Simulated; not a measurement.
A calculation on fluorite AuAl2 returned lattice constant a 6.075 Å, formation enthalpy -0.592 eV/atom.

Question: Which level of theory produced these numbers?
(A) rVV10
(B) B3LYP (VWN-RPA form)
(C) HSE06
(D) PBEsol

Answer: B, B3LYP (VWN-RPA form)

The others give: PBEsol 6.003 Å, -0.450 eV/atom; rVV10 6.100 Å, -0.377 eV/atom; HSE06 6.014 Å, -0.459 eV/atom.

Unless a cell is named, each level is at its own relaxed cell (B3LYP (VWN-RPA form) 18.68, HSE06 18.12, PBEsol 18.03, rVV10 18.92 Å³/atom).

Caveats: an element that serves as reference has a cell well above its measured volume (B3LYP (VWN-RPA form)); exact exchange on metals is sensitive to the k mesh and can open a false gap (HSE06 and B3LYP, both run here on an 8×8×8 mesh for the lattice constant). The program's density-functional and Hartree–Fock values are scalar-relativistic unless marked +SOC, with PAW data made under PBE.
